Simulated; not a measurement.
Take SrTe in the rock salt structure (space group Fm-3m, No. 225; a = 6.719 Å) as the base. Axes: x, y, z lie along the cube axes.

Structures relaxed with PBE, no spin-orbit coupling.

Base:

Simulated powder pattern, Mo Kα, λ = 0.71073 Å (kinematic, ideal powder, no thermal factors, no anomalous dispersion; the 8 strongest lines at most, above 2 %, up to 2θ = 40°):

```json
[
 {"2θ (°)": "12.14", "I/Imax (%)": "100", "hkl": "(200)"},
 {"2θ (°)": "17.21", "I/Imax (%)": "82", "hkl": "(220)"},
 {"2θ (°)": "21.11", "I/Imax (%)": "31", "hkl": "(222)"},
 {"2θ (°)": "24.43", "I/Imax (%)": "15", "hkl": "(400)"},
 {"2θ (°)": "27.36", "I/Imax (%)": "44", "hkl": "(420)"},
 {"2θ (°)": "30.03", "I/Imax (%)": "33", "hkl": "(422)"},
 {"2θ (°)": "37.00", "I/Imax (%)": "21", "hkl": "(442)"},
 {"2θ (°)": "39.08", "I/Imax (%)": "14", "hkl": "(620)"}
]
```

After one change:

Simulated powder pattern, Mo Kα, λ = 0.71073 Å (kinematic, ideal powder, no thermal factors, no anomalous dispersion; the 8 strongest lines at most, above 2 %, up to 2θ = 40°):

| 2θ (°) | I/Imax (%) |
|---|---|
| 12.18 | 100 |
| 17.18 | 42 |
| 17.35 | 41 |
| 21.26 | 23 |
| 24.51 | 15 |
| 27.34 | 22 |
| 27.57 | 22 |
| 30.19 | 16 |

**Question.** What was done to the base?
A) biaxial strain −0.83 %, plane normal [111], relaxed out of plane
B) biaxial strain −0.42 %, plane normal [111], relaxed out of plane
C) biaxial strain −2.50 %, plane normal [111], relaxed out of plane
D) biaxial strain −2.08 %, plane normal [111], relaxed out of plane

**Answer.** A, biaxial strain −0.83 %, plane normal [111], relaxed out of plane. Its volume per atom is 37.55 Å³ against 37.92 Å³, and its space group is R-3m (No. 166).

Stability against distortions was not tested.
